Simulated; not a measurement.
Data:

End structure of the (111) surface of cubic HfO2 (a high-symmetry phase, unstable at 0 K and held by its symmetry) in its 1x1 cell (cut with top plane O, bottom plane O), outermost plane spacing 0.74 Å in the ideal cut:

```xyz
15
Lattice="3.6045 0.0000 0.0000 -1.8023 3.1216 0.0000 0.0000 0.0000 29.5000" Properties=species:S:1:pos:R:3 pbc="T T T"
O      0.0000     0.0000     8.1209
Hf     0.0000     2.0811     8.9109
O      1.8023     1.0405     9.6448
O      0.0000     2.0811    11.0561
Hf     1.8023     1.0405    11.7984
O      0.0000     0.0000    12.5337
O      1.8023     1.0405    14.0160
Hf     0.0000     0.0000    14.7500
O      0.0000     2.0811    15.4840
O      0.0000     0.0000    16.9663
Hf     0.0000     2.0811    17.7016
O      1.8023     1.0405    18.4439
O      0.0000     2.0811    19.8552
Hf     1.8023     1.0405    20.5891
O      0.0000     0.0000    21.3791
```

Model: 15-atom slab, Hf5O10, 13.2 Å thick at the start, 8x8x1 mesh, Fermi-Dirac 0.025 eV, dipole correction, single point; on the structure that PBE left under its start's symmetry; no spin, no spin-orbit, no U.

What highest filled level below the top vacuum level does the program with r2SCAN, at the PBE geometry give?

7.15 eV

Give the ionisation potential (bulk valence edge below the top vacuum level) at the level r2SCAN, at the PBE geometry.

7.10 eV

What gap of the slab on its k-mesh does r2SCAN, at the PBE geometry give?

4.43 eV

Estimate the electron affinity (the ionisation potential less the bulk band gap) that r2SCAN, at the PBE geometry returns for this input.

2.86 eV
